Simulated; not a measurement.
# H on the 1x1 (001) (indexed on the two-atom tetragonal cell) surface of TiAl (cut with top plane Ti), one in a 2x2 cell, started at the site 'hollow Ti-Ti-Ti-Ti over Al at depth 1.9 Å'

Computed with r2SCAN, at the PBE geometry (plane waves to 500 eV, PAW).

Set-up: 21 atoms, 8.0 Å thick at the start under the adsorbate (thin: gaps and levels are the slab's own); mesh 5x5x1; 0.1 eV smearing; dipole correction on; single point; on the structure that PBE left under its start's symmetry; no spin, no spin-orbit, no U, no dispersion correction. At the end it is bonded to 4 Ti. In D3-corrected PBE it is, or lies within 0.03 eV of, the lowest of the starts that converged.

```yaml
adsorption energy against ½ H2(g) at the same level: -115 kJ/mol
work_function_of_the_top_face: 4.33 eV
change_of_the_work_function: -0.13 eV
change_of_the_step_from_the_bottom_to_the_top_vacuum_level_against_the_clean_slab: -0.13 eV
height of the binding atom over the mean of the host atoms within 0.3 Å of the top one: 89.6 pm
nearest_host_atoms_of_the_binding_atom: Ti at 2.17 Å, Ti at 2.17 Å, Ti at 2.17 Å
cost: around 2.4 core-minutes (rough)
```

A negative adsorption energy means that the adsorbate is more stable on the surface than in its reference.
